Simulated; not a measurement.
Take SiO2 in the rutile structure (space group P4_2/mnm, No. 136; a = 4.195 Å, c = 2.678 Å) as the base. Axes: x, y, z lie along a, b, c of the conventional cell.

Level of theory: PBEsol, no spin-orbit coupling.

Now apply this change: the cell is scaled by 0.9760 in all directions, atoms relaxed at fixed cell.

Q: Predict the stress tensor and what it implies for the stiffness.

A: Stress of the strained cell less that of the base (GPa, compression positive):
```
  23.36    0.00    0.00
   0.00   23.36    0.00
   0.00    0.00   29.82
```

Then B = −ΔP/(ΔV/V₀) with ΔV/V₀ = -0.0703 gives secant stiffness values (nonlinear terms included at this strain): B (at held cell shape, above the free-shape value) ≈ 363 GPa.

As a check, the harmonic strain energy −½ V₀ Δσ:ε is 45 meV/atom; the computed energy rise is 41 meV/atom.

No phonon test of stability was made.
